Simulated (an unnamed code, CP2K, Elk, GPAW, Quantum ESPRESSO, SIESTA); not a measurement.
## One structure in several programs: HgI2 (Cmc2_1, 6 atoms in the cell)

Self-consistent single point.

```xyz
6
Lattice="2.4666 -3.7021 0.0000 2.4666 3.7021 0.0000 0.0000 0.0000 13.9043" Properties=species:S:1:pos:R:3 pbc="T T T"
Hg     2.4666    -1.1588     0.0174
Hg     2.4666     1.1588     6.9695
I      2.4666    -0.7600     8.7750
I      2.4666     0.7600     1.8229
I      2.4666     3.0730     5.1577
I      2.4666    -3.0730    12.1098
```

Shared settings, as the unnamed code writes them: kpoints.mp_grid.grid = 4 4 1; scf.occupations.method = fixed. Potentials and cutoffs stand in the table.

```
code                                                                                                                                 model  pressure (GPa)  largest force (eV/Å)  gap on the mesh (eV)       cutoff
----------------  ------------------------------------------------------------------------------------------------------------------------  --------------  --------------------  --------------------  -----------
Quantum ESPRESSO                                                                       LDA (PZ), GBRV 1.5 ultrasoft (LDA) pseudopotentials           -1.53                 0.149                 2.084        40 Ry
unnamed                                                                                                LDA (PW92), PAW files made with PBE           -1.60                 0.176                 2.092      30.9 Ry
Elk                                                    LDA (PW92), all-electron FP-LAPW, Elk's shipped species files, default APW+lo basis               –                     –                 2.085      default
CP2K                                                   LDA (Pade form), GPW, DZVP-MOLOPT-PBE-GTH basis, GTH-PBE potentials (POTENTIAL_UZH)           -0.02                 0.421                 2.182  grid 500 Ry
SIESTA            LDA PW92, numerical atomic orbitals DZP, PseudoDojo LDA standard norm-conserving potentials (rewritten from UPF to PSML)           -4.75                 0.405                 2.471  grid 350 Ry
GPAW                                                                         LDA (Perdew-Wang 92), GPAW PAW datasets LDA (gpaw-data 1.0.1)           -1.32                 0.089                 2.155       550 eV
```

Size of the force on each atom (eV/Å): Sizes of forces hide their directions.

```
code                Hg1    Hg2     I3     I4     I5     I6
----------------  -----  -----  -----  -----  -----  -----
Quantum ESPRESSO  0.004  0.004  0.142  0.142  0.149  0.149
unnamed           0.004  0.004  0.169  0.169  0.176  0.176
CP2K              0.001  0.001  0.421  0.421  0.411  0.411
SIESTA            0.001  0.001  0.405  0.405  0.395  0.395
GPAW              0.002  0.002  0.089  0.089  0.085  0.085
```

A dash marks a value that a program does not give, or that is left out as unsure.

Gaps are read on the mesh.

On the unnamed code's run: spin-orbit coupling is off.

The spread over the programs that give each value: pressure within 4.73 GPa; largest force within 0.332 eV/Å; gap on the mesh within 0.387 eV.

CP2K and SIESTA use small atom-centred bases, whose incompleteness enters pressures, forces and empty levels differently from a plane-wave cutoff. Elk treats all electrons, but the usual bases taken here (sphere radii, linearisation, local orbitals, empty states) were not tested for convergence, so the values are no reference for the others. The unnamed code's pressure is given at a fixed set of plane waves, as the other plane-wave codes print theirs. The same LDA comes in different parametrisations, which differ slightly. In the pressure, CP2K (by 1.51) and SIESTA (by 3.22) lie more than 1 GPa from the median of the plane-wave programs. In the gap, SIESTA (by 0.379) lies more than 0.12 eV from the median of the plane-wave programs. In the force vectors, CP2K (by 0.545), SIESTA (by 0.334) and GPAW (by 0.090) lie more than 0.08 eV/Å from the median of the plane-wave programs.

The starting cell comes from a database of computed structures (which also holds hypothetical and non-ambient phases and stackings), without a prior relaxation at this level. Its lattice was rescaled by a random factor within 2.5 % of one.

Keys are those of the unnamed code.
